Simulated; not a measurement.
A self-consistent single point of fcc Al with every second close-packed plane missing (1 atoms in the cell) with the unnamed code.

Level of theory: PBEsol, PAW files made with PBE (plane waves; the unnamed code).

The change in words: 2 x 1 x 1 supercell, one Al atom taken out, nothing relaxed; kpoints.mp_grid.grid: 14 14 14 → 7 14 14. Reference geometry:
```xyz
1
Lattice="0.0000 2.0311 2.0311 2.0311 0.0000 2.0311 2.0311 2.0311 0.0000" Properties=species:S:1:pos:R:3 pbc="T T T"
Al     0.0000     0.0000     0.0000
```

Reference input (self-consistent single point, DFT, PBEsol, plane waves, PAW files made with PBE): basis.ecutwfc = 420 eV; kpoints.mp_grid.grid = 14 14 14; hamiltonian.xc = pbesol; hamiltonian.pseudopotentials = {kind: paw} (the program's default PAW files); scf.occupations.method = gaussian; scf.occupations.width = 0.1 eV. This run's input differs from it in these lines:

Unnamed-code input:
```diff
@@ -2,3 +2,3 @@
   lattice:
-    - [0.000000, 2.031075, 2.031075]
+    - [0.000000, 4.062150, 4.062150]
     - [2.031075, 0.000000, 2.031075]
@@ -6,3 +6,3 @@
   atoms:
-    - { symbol: Al, position: [0.000000, 0.000000, 0.000000] }
+    - { symbol: Al, position: [0.500000, 0.000000, 0.000000] }
 basis:
@@ -10,3 +10,3 @@
 kpoints:
-  mp_grid: { grid: [14, 14, 14] }
+  mp_grid: { grid: [7, 14, 14] }
 hamiltonian:
```

Output (repeated stretches shortened):

```
SCF iter   1: F=—  HF=-523.788715 eV  |F-HF|=—  |Δ(HF+E_count)|=         —  Δρ=2.17e-2  dr2=2.86e-1  ethr=3.10e-3  ⟨swp⟩=5.0  Hψ=7849  notcnv=0
all-band conjugate gradients solve this SCF's bands
preconditioner: auto → none
SCF iter   2: F=—  HF=-523.729601 eV  |F-HF|=—  |Δ(HF+E_count)|=   5.91e-2  Δρ=1.34e-2  dr2=1.16e-1  ethr=3.10e-3  ⟨swp⟩=1.0  Hψ=2016  notcnv=0
   [... lines left out ...]
SCF iter   5: F=—  HF=-523.690134 eV  |F-HF|=—  |Δ(HF+E_count)|=   1.35e-6  Δρ=6.85e-5  dr2=5.99e-6  ethr=1.64e-6  ⟨swp⟩=1.4  Hψ=913  notcnv=0  defer=35
SCF iter   6: F=-523.690132 eV  HF=-523.690132 eV  |F-HF|=6.27e-9  |Δ(HF+E_count)|=   1.55e-6  Δρ=4.04e-6  dr2=1.92e-8  ethr=3.33e-9  ⟨swp⟩=5.1  Hψ=3926  notcnv=0
the search or the solves at the SCF's close seem to have found levels that the self-consistency loop had missed (the run counts 1) …
SCF 1 converged in 6 iterations: F = -523.690132 eV  dr2 = 1.92e-8
Free energy (F): -523.690132 eV
Internal energy: -523.685857 eV  (E = F + TS)
E sigma→0 (E₀):  -523.687994 eV
Entropy (-TS):   -0.004275 eV (-4.275 meV/atom)
Fermi energy:    1.946439 eV
--- Forces (eV/Å), atoms counted from 1 ---
  atom   1  Al     0.00000000     0.00000000     0.00000000
--- Stress (GPa, compression-positive) ---
       -5.423916      -1.234952      -1.234952
       -1.234952      -5.423916       1.234952
       -1.234952       1.234952      -5.423916
  P = ⅓ Tr σ = -5.4239 GPa (-54.239 kbar)
  The stress holds the Pulay correction. Without it, at fixed plane waves, as pw.x and ABINIT print it: P = -5.4356 GPa
```

The run converged in 6 iterations. Against the reference run the free energy goes up by 847 meV/atom. The small cell repeats the missing atom over whole close-packed planes, so this is the energy of spaced, unrelaxed atomic layers against the bulk, not the formation energy of an isolated vacancy.

The starting cell has typed, rounded lattice constants, without a prior relaxation at this level. Its lattice was rescaled by up to half a per cent.
